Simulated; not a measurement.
# Li: biaxial strain −1.50 %, plane normal [001], relaxed out of plane

Base system: Li in the bcc (W type) structure (space group Im-3m, No. 229; a = 3.4343 Å; relaxed with 0.1 eV smearing). Axes: x, y, z lie along the cube axes.

Now apply this change: compressive biaxial strain of 1.50 % in the plane normal to [001], as in epitaxy on a mismatched substrate; the out-of-plane cell vector and the atoms relax.

The values are results of PBEsol, spin-orbit coupling left out, not measurements. k-mesh 27×27×27 (Γ-centred); smearing 0.1 eV (Fermi–Dirac).

```tsv
quantity	base	changed	shift
volume per atom	20.25 Å³	20.23 Å³	-0.025 Å³
space group	Im-3m (No. 229)	I4/mmm (No. 139)	–
shortest interatomic distance	2.974 Å	2.974 Å	0.000 Å
energy relative to the base (free energy F)	0 meV/atom	+0.1 meV/atom	+0.1 meV/atom
band gap	zero	zero	–
out-of-plane strain	–	+2.94 %	–
ratio −ε⊥/ε∥	–	1.96	–
mean in-plane stress (compression positive)	–	0.0 GPa	–
```

Final structure (turned so that z lies along the plane normal):

```
CELL_PARAMETERS angstrom
      3.38277     0.00000     0.00000
      0.00000     3.38277     0.00000
      1.69138    -1.69138     1.76761
ATOMIC_POSITIONS crystal
  Li 0.00000 0.00000 0.00000
```

Cost of the whole job for the changed cell (relaxation, final SCF and bands): very roughly 60 core-seconds.

No phonon test of stability was made.
